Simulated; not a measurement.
## By hand: formation energy of IrB2 (P6₃/mmc) from the elements

We look at the formation energy of IrB2 (P6₃/mmc) from the elements. Reaction: 2 B (R-3m) + Ir (fcc) → IrB2 (P6₃/mmc). The sign is products less reactants. The value is per atom of the solid.

IrB2 (P6₃/mmc), 6 atoms in the cell; this is a structure built by hand that this text hasn't matched to a measured one; spin state with PBE: run without spin. Conventional cell: a = b = 3.065 Å, c = 7.067 Å, α = β = 90.00°, γ = 120.00°.

The program with PAW potentials; structures come from PBE relaxations, nuclei static, no net charge. The program runs with its default PAW set. A dispersion term (D3(BJ), or D4 for r2SCAN) was computed beside these levels and is taken off wherever the name lacks it. Spin-orbit coupling is left out.

Total energies of the cells in eV, at zero smearing width. They compare only within one column; the weights balance every element.

| cell | atoms | weight | PBE |
|---|---|---|---|
| IrB2 (P6₃/mmc) | 6 | +3 | -24494.58997 |
| B (R-3m) | 12 | −1 | -1870.97243 |
| Ir (fcc) | 1 | −6 | -11935.31051 |

PBE: 3 × (-24494.58997) − (-1870.97243) − 6 × (-11935.31051) = -0.934 eV; dividing by 18 atoms gives -0.05 eV/atom.

What follows from the PBE value: A formula unit of IrB2 has 3 atoms, so it forms with -0.0519 × 3 = -0.156 eV, or about -15 kJ/mol at 96.485 kJ/mol per eV.
